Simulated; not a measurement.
The reference is KNbO₃ in the cubic perovskite structure (space group Pm-3m, No. 221; a = 3.986 Å). Axes: x, y, z lie along the cube axes.

Now apply this change: the cell is compressed by 0.45 % along z with no lateral relaxation; the atoms relax in the strained cell.

Levels (PAW): PBEsol (420 eV, no SOC); r2SCAN (500 eV, without spin-orbit coupling); HSE06 (420 eV, scalar-relativistic without spin-orbit coupling).

At the geometry relaxed with PBEsol, these levels gave the following band gaps, in shuffled order: (a) 1.97 eV, (b) 1.53 eV, (c) 2.85 eV.

Match each gap to its level.

(a) r2SCAN; (b) PBEsol; (c) HSE06.

Single points use the geometry relaxed with PBEsol. HSE06 was sampled on its mesh, a few special points and the semilocal edge points, so its gap is an upper bound. Whether these cells are dynamically stable was not tested. Many cubic perovskites are stable only at high temperature; tilts and polar distortions were not tested. This is not the structure that KNbO3 has at room temperature and ambient pressure.
